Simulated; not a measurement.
rock salt GaN, (001) cell (GaN held in this type, which need not be the stable form), on its own PBE lattice.

```
CELL_PARAMETERS angstrom
      3.01810     0.00000     0.00000
      0.00000     3.01810     0.00000
      0.00000     0.00000     4.26821
ATOMIC_POSITIONS crystal
  Ga 0.00000 0.00000 0.00000
  N  0.50000 0.50000 0.00000
  Ga 0.50000 0.50000 0.50000
  N  0.00000 0.00000 0.50000
```

Levels used, each named beside its values: PBE (plane waves to 420 eV, PAW); HSE06 (plane waves to 420 eV, PAW). Geometries and values that name no level are of the first. No spin–orbit coupling; PBE gaps are too small against experiment. Its k-point mesh 10×10×7, Fermi–Dirac width 0.01 eV. HSE06 ran on meshes of its own (7×7×5); its edges and gaps are taken over the mesh and over extra points off it, mostly where PBE has its edges.

All levels ran on one geometry.

```csv
level,mesh,gap (eV),valence edge over the mean potential (eV),conduction edge (eV)
PBE,10×10×7,0.41,6.46,6.87
HSE06,7×7×5,…,…,…
```

Question: Some entries are withheld; supply them.

Answer: 
- HSE06, gap (eV): 1.62
- HSE06, valence edge over the mean potential (eV): 5.71
- HSE06, conduction edge (eV): 7.34
